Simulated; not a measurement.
Structures of equal composition on the (111) surface of fcc Au: a pseudomorphic layer of Hf in the host's stacking; a pseudomorphic layer of Hf in the other hollow. The slabs share one bottom face, and each structure is named by its start. These are constructed structures in small cells; real faces may alloy, dewet or reconstruct in larger ones, and not all known structures of the face are among them. Slabs of six Au planes (about 12 Å) with the Hf layer on top of them, Fermi-Dirac smearing of 0.1 eV. Bottom of the slabs: a bare face, its two planes held. Relaxed from the named starts with such symmetry as they have, on meshes of like density; energies extrapolated to zero smearing; no spin-orbit coupling, no U. Spin-polarised runs, if any, are marked in brackets, and their order is one that fits the cell; the others ran without spin.

All values below come from PBE (plane waves to 420 eV, PAW).

**Question.** Rank these by energy per 1x1 cell (lowest first), as PBE gives it.

**Answer.** a pseudomorphic layer of Hf in the host's stacking (0.000 eV), a pseudomorphic layer of Hf in the other hollow (0.025 eV)
